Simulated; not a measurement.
Data:

End structure of a Ru vacancy (middle of the slab) in a 3x3 cell of the 1x1 (0001) surface of hcp Ru:

```xyz
35
Lattice="8.1642 0.0000 0.0000 -4.0821 7.0704 0.0000 0.0000 0.0000 25.5000" Properties=species:S:1:pos:R:3 pbc="T T T"
Ru     1.3607     0.7856     9.5965
Ru     0.0000     3.1424     9.5965
Ru    -1.3607     5.4992     9.5965
Ru     4.0821     0.7856     9.5965
Ru     2.7214     3.1424     9.5965
Ru     1.3607     5.4992     9.5965
Ru     6.8035     0.7856     9.5965
Ru     5.4428     3.1424     9.5965
Ru     4.0821     5.4992     9.5965
Ru    -1.3610     3.9286    11.6481
Ru    -2.7210     6.2842    11.6481
Ru     2.7221     1.5711    11.6481
Ru     1.3610     3.9286    11.6481
Ru     0.0000     6.2848    11.6512
Ru     5.4421     1.5711    11.6481
Ru     4.0821     3.9280    11.6475
Ru     2.7210     6.2842    11.6481
Ru     1.3332     0.8015    13.8031
Ru     0.0000     3.1107    13.8031
Ru    -1.3603     5.4994    13.8066
Ru     4.0821     0.7851    13.8066
Ru     2.7127     3.1374    13.8007
Ru     1.3603     5.4994    13.8066
Ru     6.8310     0.8015    13.8031
Ru     5.4515     3.1374    13.8007
Ru     4.0821     5.5092    13.8007
Ru     0.0000     1.5712    15.8733
Ru    -1.3493     3.9226    15.8661
Ru    -2.7203     6.2974    15.8661
Ru     2.7111     1.5640    15.8661
Ru     1.3493     3.9226    15.8661
Ru     0.0000     6.2848    15.8752
Ru     5.4531     1.5640    15.8661
Ru     4.0821     3.9280    15.8761
Ru     2.7203     6.2974    15.8661
```

Set-up: 35 atoms, 6.3 Å thick at the start (thin: gaps and levels are the slab's own); mesh 4x4x1; 0.1 eV smearing; dipole correction on; 9 atoms held, the rest relaxed; held to the start's symmetry, so lower structures may exist; no spin, no spin-orbit, no U.

**Question.** What is the computed work function of the top face (PBE)?

**Answer.** 4.96 eV

**Question.** Predict the change of the step from the bottom to the top vacuum level, against the clean slab from PBE.

**Answer.** -0.050 eV

**Question.** Predict the change of the work function from PBE.

**Answer.** -0.037 eV

**Question.** What formation energy against hcp Ru does PBE give?

**Answer.** 57.9 kcal/mol
